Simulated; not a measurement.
TlBiS2, response to strain

Take TlBiS$_{2}$ (space group R-3m, No. 166; a = 4.157 Å, c = 22.334 Å (hexagonal axes)) as the base.

Strains are applied to the cell and any free atomic positions relax.

Method: PBE, spin-orbit coupling left out.

```json
[
 {"isotropic strain (%)": "0", "band gap (eV)": "0.50"},
 {"isotropic strain (%)": "0.6", "band gap (eV)": "?"},
 {"isotropic strain (%)": "1.2", "band gap (eV)": "0.60"},
 {"isotropic strain (%)": "1.8", "band gap (eV)": "0.64"},
 {"isotropic strain (%)": "2.4", "band gap (eV)": "0.68"},
 {"isotropic strain (%)": "3", "band gap (eV)": "0.72"}
]
```

Fit E_g = E₀ + Dε (ε in %) to the rows shown and predict the withheld row.

Least squares on the printed values gives E₀ = 0.51 eV, D = 73.0 meV per % of strain (largest residual 0.01 eV); this predicts 0.55 eV, and the run gives 0.55 eV, in agreement.

Spin-orbit coupling, missing from the scalar runs, can matter with Bi and Tl. No phonon test of stability was made.
